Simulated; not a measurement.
We consider antiferromagnetic (type II) rock-salt FeO, described by PBEsol (hard PAW).

Settings: plane-wave cutoff 930 eV, 16×16×16 k mesh, Fermi–Dirac smearing 0.05 eV, magnetic order afm2, spin-polarised with opposed moments.

Cell (relaxed at this level):

Space group R-3m, hexagonal axes (No. 166); a = b = 2.7968 Å, c = 8.1601 Å, α = β = 90.00°, γ = 120.00°

| atom | site | symmetry | x | y | z |
|---|---|---|---|---|---|
| Fe | 3a | -3m | 0.0000 | 0.0000 | 0.0000 |
| O | 3b | -3m | 0.0000 | 0.0000 | 0.5000 |
(The calculation used a cell of 4 atoms; values per cell refer to that cell.)

Problem. What does this level give for the magnetic moment (largest site, within a sphere)?

Solution. 
magnetic moment (largest site, within a sphere): 3.20 μB

The run finds no gap.

Moments are spin moments.

The computed numbers hold no vibrational or temperature effects.

The result took around 2.5 core-minutes (rough).

The program is a first-principles code.
